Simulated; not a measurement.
Partial pair distribution functions of a relaxed model of amorphous silicon nitride (Si₄₅N₆₀), broadened by 0.06 Å; density 2.89 g/cm³. Level of theory: PBE, scalar-relativistic without spin-orbit coupling (plane waves to 420 eV, PAW).

The cell was made by melting and quenching with the CHGNet potential and then relaxed with DFT. N atoms were pushed apart under 1.9 Å during the dynamics, to hinder bonds among them. The hot cell started wider than the set density and was brought back towards it in steps. It is the lowest in DFT energy of 2 quenches. It is a model cell: composition and starting density were chosen by hand, and all elements were melted together. No dispersion term was used. A short ab initio anneal came between quench and relaxation. Its density started from a set value of 2.89 and ended at 2.89 g/cm³. The quench (nominally 300 K/ps over its main leg) was far faster than any real one, so the model tends to hold more defects than a real film. One small periodic cell is one sample of the glass; other quenches scatter about these values. The volume was held where the preparation left it and the shape relaxed, at a PBE pressure of -1.4 GPa (tension). Stress components on the final sampling reach 1.4 GPa.

```csv
r (Å),g Si-N,g Si-Si,g N-N
1.45,0.01,0.00,0.00
1.55,0.36,0.00,0.00
1.65,4.20,0.00,0.00
1.75,10.15,0.00,0.00
1.85,4.56,0.00,0.00
1.95,0.93,0.00,0.00
2.05,0.31,0.00,0.00
2.15,0.05,0.00,0.00
2.25,0.00,0.05,0.02
2.35,0.00,0.22,0.35
2.45,0.00,0.43,0.87
2.55,0.00,1.00,0.84
2.65,0.05,0.74,1.53
2.75,0.07,1.21,2.81
2.85,0.23,1.95,3.58
2.95,0.32,2.92,3.49
3.05,0.37,2.82,2.29
3.15,0.90,2.56,1.16
3.25,1.23,1.87,0.57
3.35,1.05,1.02,0.38
3.45,1.00,0.56,0.49
3.55,1.14,0.48,0.43
3.65,1.36,0.43,0.68
3.75,1.35,0.36,0.52
3.85,1.23,0.27,0.47
3.95,1.27,0.48,0.53
4.05,1.38,0.78,0.60
4.15,1.40,0.92,0.73
4.25,1.34,0.92,0.75
4.35,1.43,0.88,0.76
4.45,1.65,0.75,0.74
4.55,1.30,0.62,0.82
4.65,0.98,0.80,1.18
4.75,0.82,1.15,1.30
4.85,0.65,1.44,1.30
4.95,0.61,1.46,1.38
5.05,0.64,1.33,1.56
5.15,0.65,1.30,1.22
```

Within 2.18 Å each Si has 4.00 N neighbours on average.
